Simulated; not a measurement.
Start of a relaxation of an H-capped InSb nanowire along [111], 14 atoms a period besides the caps:

```
CELL_PARAMETERS angstrom
     20.00000     0.00000     0.00000
      0.00000    19.00000     0.00000
      0.00000     0.00000    11.48350
ATOMIC_POSITIONS crystal
  In 0.36396 0.50000 0.33333
  Sb 0.36396 0.50000 0.58333
  In 0.43163 0.37663 0.66667
  Sb 0.43163 0.37663 0.91667
  In 0.43163 0.62337 0.66667
  Sb 0.43163 0.62337 0.91667
  In 0.49929 0.50000 0.00000
  Sb 0.49929 0.50000 0.25000
  In 0.56696 0.37663 0.33333
  Sb 0.56696 0.37663 0.58333
  In 0.56696 0.62337 0.33333
  Sb 0.56696 0.62337 0.58333
  In 0.63463 0.50000 0.66667
  Sb 0.63463 0.50000 0.91667
  H  0.32248 0.57563 0.28225
  H  0.32248 0.42437 0.28225
  H  0.28241 0.50000 0.63355
  H  0.39014 0.30100 0.61558
  H  0.35007 0.37663 0.96688
  H  0.47240 0.30228 0.96688
  H  0.39014 0.69900 0.61558
  H  0.47240 0.69772 0.96688
  H  0.35007 0.62337 0.96688
  H  0.64993 0.37663 0.28225
  H  0.52548 0.30100 0.28225
  H  0.60774 0.30228 0.63355
  H  0.52548 0.69900 0.28225
  H  0.64993 0.62337 0.28225
  H  0.60774 0.69772 0.63355
  H  0.71759 0.50000 0.61558
  H  0.67540 0.57434 0.96688
  H  0.67540 0.42566 0.96688
```

These are PBE (plane waves to 420 eV, PAW) values and carry that method's errors. Mesh 1×1×4. No spin polarisation. It repeats along c; a and b span vacuum. An idealised model, cut from the bulk lattice. Values not marked SOC lack spin–orbit coupling. Fermi–Dirac width 0.02 eV. Atoms and the period are free.

Task: What does it relax into, and how much energy is released?

Result: The free energy falls by 1.359 eV a period.

```
CELL_PARAMETERS angstrom
     20.00000     0.00000     0.00000
      0.00000    19.00000     0.00000
      0.00000     0.00000    11.54841
ATOMIC_POSITIONS crystal
  In 0.35623 0.50000 0.31995
  Sb 0.37043 0.50000 0.57310
  In 0.43004 0.37377 0.65542
  Sb 0.43760 0.38754 0.90824
  In 0.43004 0.62623 0.65542
  Sb 0.43760 0.61246 0.90824
  In 0.49927 0.50000 0.04049
  Sb 0.49930 0.50000 0.28122
  In 0.57084 0.36959 0.31997
  Sb 0.56371 0.38254 0.57311
  In 0.57084 0.63041 0.31997
  Sb 0.56371 0.61746 0.57311
  In 0.63776 0.50000 0.65543
  Sb 0.62264 0.50000 0.90824
  H  0.32386 0.58183 0.28394
  H  0.32386 0.41817 0.28394
  H  0.29320 0.50000 0.63791
  H  0.38723 0.29567 0.63023
  H  0.35920 0.37761 0.96535
  H  0.46864 0.31111 0.96535
  H  0.38723 0.70433 0.63023
  H  0.46864 0.68889 0.96535
  H  0.35920 0.62239 0.96535
  H  0.65437 0.38098 0.28400
  H  0.51974 0.29914 0.28394
  H  0.60233 0.31213 0.63792
  H  0.51974 0.70086 0.28394
  H  0.65437 0.61902 0.28400
  H  0.60233 0.68787 0.63792
  H  0.72342 0.50000 0.63023
  H  0.67001 0.56651 0.96534
  H  0.67001 0.43349 0.96534
```
